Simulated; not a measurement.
Consider Si in the diamond structure (space group Fd-3m, No. 227; a = 5.4699 Å). Axes: x, y, z lie along the cube axes.

(Cell as relaxed with PBE.)

Levels (PAW, earlier PAW set): PBE (420 eV, no SOC); r2SCAN (500 eV, no spin-orbit coupling).

Each level relaxes its own structure.

| base | PBE | r2SCAN |
|---|---|---|
| volume per atom | 20.46 Å³ | 20.17 Å³ |
| lattice parameter a | 5.470 Å | 5.444 Å |
| band gap | 0.61 eV | 0.78 eV |

One thing is altered: compressive biaxial strain of 1.74 % in the plane normal to [001], as in epitaxy on a mismatched substrate; the out-of-plane cell vector and the atoms relax.

```tsv
quantity	PBE	r2SCAN
shortest interatomic distance	2.351 Å	…
ratio −ε⊥/ε∥	0.74	…
shift of the gap caused by the change	-0.20 eV	…
band gap	0.41 eV	…
```

Task: What does r2SCAN give?

Result: 
- shortest interatomic distance, r2SCAN: 2.340 Å
- ratio −ε⊥/ε∥, r2SCAN: 0.73
- shift of the gap caused by the change, r2SCAN: -0.21 eV
- band gap, r2SCAN: 0.56 eV

PBE's shortest interatomic distance lies 0.011 Å above r2SCAN's (0.5 %); PBE's band gap lies 0.15 eV below r2SCAN's. Neither level is exact; r2SCAN is the comparison here, not a measurement.

Stability against distortions was not tested.
